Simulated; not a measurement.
Starting structure for the (113) surface of germanium, 1 pair of surface atoms bonded, C on one of 4 atoms under the surface, Cl on every dangling bond (bottom of the slab: built like the top, H on every dangling bond, free).

```
CELL_PARAMETERS angstrom
      8.14587     0.00000     0.00000
      2.03647     6.75420     0.00000
      0.00000     0.00000    30.50000
ATOMIC_POSITIONS crystal
  Ge 0.09679 0.00000 0.31222
  Ge 0.40321 0.00000 0.31222
  Ge 0.40909 0.36364 0.32646
  Ge 0.90909 0.36364 0.32646
  Ge 0.13636 0.45455 0.36916
  Ge 0.63636 0.45455 0.36916
  Ge 0.54545 0.81818 0.38340
  Ge 0.04545 0.81818 0.38340
  Ge 0.27273 0.90909 0.42610
  Ge 0.77273 0.90909 0.42610
  Ge 0.68182 0.27273 0.44034
  Ge 0.18182 0.27273 0.44034
  Ge 0.40909 0.36364 0.48304
  Ge 0.90909 0.36364 0.48304
  Ge 0.81818 0.72727 0.49728
  Ge 0.31818 0.72727 0.49728
  Ge 0.54545 0.81818 0.53998
  Ge 0.04545 0.81818 0.53998
  Ge 0.95455 0.18182 0.55422
  Ge 0.45455 0.18182 0.55422
  C  0.68182 0.27273 0.59693
  Ge 0.18182 0.27273 0.59693
  Ge 0.09091 0.63636 0.61116
  Ge 0.59091 0.63636 0.61116
  Ge 0.81818 0.72727 0.65387
  Ge 0.31818 0.72727 0.65387
  Ge 0.13048 0.09091 0.66810
  Ge 0.82407 0.09091 0.66810
  H  0.05757 0.93942 0.26469
  H  0.47272 0.93942 0.26469
  H  0.38048 0.47809 0.28165
  H  0.88048 0.47809 0.28165
  Cl 0.85864 0.56544 0.71722
  Cl 0.35864 0.56544 0.71722
  Cl 0.18595 0.17656 0.73531
  Cl 0.72577 0.17656 0.73531
```

Level of theory: PBE (plane waves to 420 eV, PAW).

Set-up: 36 atoms, 14.4 Å thick at the start with caps and adatoms; mesh 4x4x1; 0.025 eV smearing; dipole correction on; 4 atoms held, the rest relaxed; no symmetry held; no spin, no spin-orbit, no U. Held atoms (counted from 1): 13, 14, 15, 16.

Q: Which atoms move most when this structure relaxes, how far, and what energy is gained?

A: the energy falls by 2.76 eV; C keeps its four Ge neighbours and draws them closer; the Cl atoms on top end at heights up to 0.6 Å apart. It is one candidate, not shown to be the stable structure of the face. Moves over a fifth of the largest (Å, atoms counted from 1):

| atom | Δx | Δy | Δz |
|---|---|---|---|
| Cl36 | -0.43 | 0.35 | -1.08 |
| Ge28 | -0.23 | -0.02 | -0.80 |
| Cl33 | -0.06 | 0.73 | -0.07 |
| Cl35 | -0.29 | -0.04 | -0.45 |
| Ge24 | -0.04 | -0.45 | -0.13 |
| Ge27 | -0.08 | -0.16 | -0.41 |
| Cl34 | -0.24 | 0.32 | -0.02 |
| H29 | -0.15 | -0.13 | 0.30 |
| Ge20 | 0.30 | -0.02 | 0.08 |
| Ge25 | -0.09 | -0.02 | -0.29 |
| H30 | 0.05 | -0.12 | 0.24 |
| C21 | 0.09 | -0.06 | -0.23 |

Path of the relaxation:

```
step  E − E_final (eV)  largest force component (eV/Å)
----  ----------------  ------------------------------
1                2.765                           1.765
2                1.245                           0.904
4                0.348                           0.392
5                0.190                           0.326
7                0.022                           0.114
8                0.011                           0.168
10               0.000                           0.022
11               0.000                           0.022
```
